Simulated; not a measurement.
## How far PBE and r2SCAN part for Rh, x(Bi) = 0.25, 4 atoms, P4/mmm

Start from Rh in the fcc (Cu type) structure (space group Fm-3m, No. 225; a = 3.830 Å).

(Cell as relaxed with PBE.)

Levels (PAW): PBE (420 eV, without spin-orbit coupling); r2SCAN (500 eV, spin-orbit coupling left out).

Each level relaxes its own structure.

| base | PBE | r2SCAN |
|---|---|---|
| volume per atom | 14.05 Å³ | 13.72 Å³ |
| lattice parameter a | 3.830 Å | 3.800 Å |
| band gap | zero | zero |

Now apply this change: a fraction x = 0.25 of the Rh sites is given to Bi, ordered in a cell of 4 atoms (starting symmetry P4/mmm) and fully relaxed.

| quantity | PBE | r2SCAN |
|---|---|---|
| shortest interatomic distance | 2.580 Å | (withheld) |
| deviation of the volume from the linear (Vegard-type) interpolation | -7.8 % | (withheld) |
| mixing energy (to 0.01 eV only: unlike meshes or grids) (against an end that may be hypothetical) | +0.14 eV/atom | (withheld) |
| band gap | zero | (withheld) |

Question: What does r2SCAN give?

Answer: 
- shortest interatomic distance, r2SCAN: 2.553 Å
- deviation of the volume from the linear (Vegard-type) interpolation, r2SCAN: -8.4 %
- mixing energy (to 0.01 eV only: unlike meshes or grids) (against an end that may be hypothetical), r2SCAN: +0.12 eV/atom
- band gap, r2SCAN: zero

PBE's shortest interatomic distance lies 0.027 Å above r2SCAN's (1.1 %); PBE's deviation of the volume from the linear lies 0.6 % above r2SCAN's; PBE's mixing energy lies 0.02 eV/atom above r2SCAN's; the two agree on the band gap. Neither level is exact; r2SCAN is the comparison here, not a measurement.

These are small ordered cells, not random alloys; other orderings at the same x differ. No phonon test of stability was made. All final runs are without spin polarisation. Under x(Bi) = 0.25, 4 atoms, P4/mmm and x(Bi) = 0.25, 4 atoms, P4/mmm the cell changed shape so far that it is another structure.
